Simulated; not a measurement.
Input:

End structure of H on the 1x1 (0001) surface of WC-type WN (cut with top plane W), one in a 1x1 cell, started at the site 'hollow W-W-W':

```yaml
crystal:
  lattice:
    - [2.86804, 0.00000, 0.00000]
    - [-1.43402, 2.48380, 0.00000]
    - [0.00000, 0.00000, 28.00000]
  atoms:
    - { symbol: W, position: [0.00000, 0.00000, 0.34691] }
    - { symbol: N, position: [0.33333, 0.66667, 0.39734] }
    - { symbol: W, position: [0.00000, 0.00000, 0.44825] }
    - { symbol: N, position: [0.33333, 0.66667, 0.49998] }
    - { symbol: W, position: [0.00000, 0.00000, 0.55161] }
    - { symbol: N, position: [0.33333, 0.66667, 0.60213] }
    - { symbol: W, position: [0.00000, 0.00000, 0.65242] }
    - { symbol: H, position: [0.66667, 0.33333, 0.69262] }
```

Model: 8-atom slab, 8.6 Å thick at the start under the adsorbate (thin: gaps and levels are the slab's own), 12x12x1 mesh, Fermi-Dirac 0.1 eV, dipole correction, 3 atoms held, the rest relaxed; symmetry of the start imposed; no spin, no spin-orbit, no U, no dispersion correction. At the end it is bonded to W. In PBE it is, or lies within 0.03 eV of, the lowest of the starts that converged.

A negative adsorption energy means that the adsorbate is more stable on the surface than in its reference.

Problem. What is the computed adsorption energy against ½ H2(g) (PBE)?

Solution. -0.83 eV

Problem. Estimate the work function of the top face that PBE returns for this input.

Solution. 4.43 eV

Problem. Estimate the change of the step from the bottom to the top vacuum level, against the clean slab that PBE returns for this input.

Solution. -0.76 eV

Problem. Estimate the change of the work function that PBE returns for this input.

Solution. -0.75 eV
